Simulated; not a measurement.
**H on monolayer 1H MoS2, one in a 3x3 cell, started at the site 'top S'**

Host crystal: monolayer 1H MoS2, with a band gap (PBE, scalar-relativistic without spin-orbit coupling).

Computed with PBE (plane waves to 420 eV, PAW).

Model: 28-atom slab, 2x2x1 mesh, Fermi-Dirac 0.01 eV, dipole correction, 1 atoms held, the rest relaxed; held to the part of the start's symmetry that mesh and held atoms allow; spin-polarised, ending with about 1.0 μB a cell, a value that depends on the mesh; orders that need a larger cell were not tried, no spin-orbit, no U, no dispersion correction. The slab shows no gap over 0.04 eV on its mesh. At the end it is bonded to S. In PBE it is, or lies within 0.03 eV of, the lowest of the starts that converged.

```json
{
  "adsorption energy against ½ H2(g)": "1.88 eV",
  "work_function_of_the_top_face": "3.95 eV",
  "change_of_the_step_from_the_bottom_to_the_top_vacuum_level_against_the_clean_slab": "-0.41 eV",
  "energy_released_by_relaxation": "0.023 eV",
  "height of the binding atom over the mean of the host atoms within 0.3 Å of the top one": "1.354 Å",
  "nearest_host_atoms_of_the_binding_atom": "S at 1.40 Å, Mo at 3.44 Å, Mo at 3.45 Å",
  "largest_move_of_a_host_atom": "0.05 Å",
  "cost": "very roughly 12 core-minutes"
}
```

A negative adsorption energy means that the adsorbate is more stable on the surface than in its reference.
